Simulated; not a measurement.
The reference is ScCuO2 (space group P6_3/mmc, No. 194; a = 3.2028 Å, c = 11.2844 Å). Axes: x lies along a and z along c of the hexagonal cell.

One thing is altered: the cell is compressed by 0.83 % along y with no lateral relaxation, atoms relaxed at fixed cell.

Levels (PAW): PBEsol (420 eV, no spin-orbit coupling); r2SCAN (500 eV, spin-orbit coupling left out); HSE06 (420 eV, no spin-orbit coupling).

One geometry, relaxed with PBEsol, under each level:

```tsv
level	band gap	lowest conduction level above the VBM at special points	pressure
PBEsol	2.30 eV	S 2.30 eV; Y 2.32 eV; R 2.57 eV; T 2.59 eV	1.13 GPa
r2SCAN	[?]	[?]	[?]
HSE06	3.65 eV	S 3.65 eV; Y 3.68 eV; R 3.95 eV; Γ 4.16 eV	–
```

Give the withheld r2SCAN results.


- r2SCAN, band gap: 2.55 eV
- r2SCAN, lowest conduction level above the VBM at special points: S 2.55 eV; Y 2.58 eV; R 2.82 eV; T 2.84 eV
- r2SCAN, pressure: 3.60 GPa

Single points use the geometry relaxed with PBEsol. Their cutoffs differ, which shifts pressures a little. The hybrid gap comes from the SCF mesh plus the semilocal run's edge points and a few special points and is an upper bound. T was not computed with HSE06, so its row ranks only S, Y, R and Γ. The cells carry an imposed strain or load. No phonon test of stability was made. No Hubbard U is applied. The final runs are not spin-polarised. Labels are those of the standard path for the cell's own space group.
